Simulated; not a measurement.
Consider the energy of the reaction as written. Reaction: cell B + 4 C (graphite) → cell A. The sign is products less reactants.

Cell A: a stack of composition CuC4 built on C (graphite, P6₃/mmc) (0001), with 4 atoms on that crystal's sites, 5 atoms, hexagonal cell of 2.46 Å (5.3 Å²), symmetry P6/mmm, 6.6 Å thick under 13 Å of vacuum, in-plane vectors held at the crystal's, which may strain the added film; planes from bottom to top: C2 | Cu | C2; spin state with PBE: run without spin, k-point mesh 21×21×1.
```
CuC4
1.0
    2.46496     0.00000     0.00000
   -1.23248     2.13472     0.00000
    0.00000     0.00000    19.65109
C Cu
4 1
Cartesian
  0.00000   1.42315   6.53586
  1.23248   0.71157   6.53586
  0.00000   1.42315  13.11523
  1.23248   0.71157  13.11523
  0.00000   0.00000   9.82554
```

Cell B: a sheet of composition Cu laid out as a (111) plane of Cu (fcc, Fm-3m), 1 atom, hexagonal cell of 2.52 Å (5.5 Å²), symmetry P6/mmm, 0.0 Å thick under 16 Å of vacuum, in-plane vectors held at the crystal's and not relaxed for the free sheet, so the reaction energy also holds the change in the Cu sheet's spacing between the cells; planes from bottom to top: Cu; all atoms within 0.5 Å of the crystal's sites, so no reconstruction; a model cell; spin state with PBE: run without spin, k-point mesh 22×22×1.
```yaml
crystal:
  lattice:
    - [2.51915, 0.00000, 0.00000]
    - [-1.25957, 2.18165, 0.00000]
    - [0.00000, 0.00000, 16.00000]
  atoms:
    - { symbol: Cu, position: [0.00000, 0.00000, 0.50000] }
```

Reference: C (graphite, P6₃/mmc), 4 atoms in the cell, a perfect crystal on in-plane lattice vectors that match cell A's, k-point mesh 21×21×6 on the run's own vectors.

Computed with an electronic-structure code (plane waves, PAW), its PAW set soft_1, cutoff 420 eV, 500 eV for r2SCAN. The structures are at rest with PBE+D3(BJ), within the held lattices; other levels are single points on them. Neutral cells; Fermi-Dirac smearing of at most 0.10 eV in the solids, energies taken to zero width. The lattices are those relaxed with PBE+D3(BJ) or held as stated, so at other levels the solids can be strained, which adds to the spread. A dispersion term (D3(BJ), or D4 for r2SCAN) was computed beside these levels and is taken off wherever the name lacks it. Static lattices, no vibrational contributions. Cells are local rest points, mostly with their start's symmetry. Values are for these cell sizes. The cells' k-point meshes differ in density, so the last digit is unsettled. Cell A has symmetry P6/mmm and got no random move, so less symmetric positions, which may lie lower, weren't tried. Cell B has symmetry P6/mmm and got no random move, so less symmetric positions, which may lie lower, weren't tried.

Problem. Predict the value from r2SCAN.

Solution. -0.09 eV, for cell B + 4 C (graphite) → cell A.

Problem. List the value at the remaining levels and say how far they part.

Solution. 
```csv
Functional,value (eV),less r2SCAN
PBE,-0.05,0.04
PBE+D3(BJ),-0.12,-0.03
r2SCAN+D4,-0.09,0.00
```

The levels span 0.07 eV, which is small in itself but nearly as large as the reaction energy. All of them give a negative sign.

The program is an electronic-structure code.
